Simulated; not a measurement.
ZrO2 (Pnma, No. 62, 12 atoms in the cell; start mp-755089; a measured phase of this formula has another space group) was calculated with PBEsol (plane waves, PAW).

Numerical settings: plane-wave cutoff 520 eV, 6×10×6 k mesh (along the axes of the cell as run), Fermi–Dirac smearing 0.01 eV, scalar-relativistic PAW data made under PBE.

Cell (relaxed at this level):

```cif
data_O8Zr4
_chemical_formula_sum 'Zr4 O8'
_space_group_name_H-M_alt 'Pnma'
_space_group_IT_number 62
_space_group_name_Hall '-P 2ac 2n'
_cell_length_a 7.64635
_cell_length_b 3.42459
_cell_length_c 5.39372
_cell_angle_alpha 90.000
_cell_angle_beta 90.000
_cell_angle_gamma 90.000
loop_
_space_group_symop_operation_xyz
  'x, y, z'
  '-x, -y, -z'
  '-x+1/2, -y, z+1/2'
  'x+1/2, y, -z+1/2'
  'x+1/2, -y+1/2, -z+1/2'
  '-x+1/2, y+1/2, z+1/2'
  '-x, y+1/2, -z'
  'x, -y+1/2, z'
loop_
_atom_site_label
_atom_site_type_symbol
_atom_site_symmetry_multiplicity
_atom_site_Wyckoff_symbol
_atom_site_fract_x
_atom_site_fract_y
_atom_site_fract_z
_atom_site_occupancy
Zr1 Zr 4 c 0.33014 0.25000 0.35671 1
O1 O 4 c 0.10995 0.25000 0.10887 1
O2 O 4 c 0.14277 0.25000 0.63051 1
```

Question: Predict the band gap and direct gap at Γ.

Answer: 
- band gap = 4.14 eV (on the SCF k mesh)
- direct gap at Γ = 4.41 eV

Note: the relaxation could not lower the start's symmetry, so the cell can be a saddle point above a distorted one.

Spin–orbit coupling is not included.

Computed values are for the static lattice.

A start named mp-… is a Materials Project structure, which need not be a measured phase.

The program is a first-principles code.
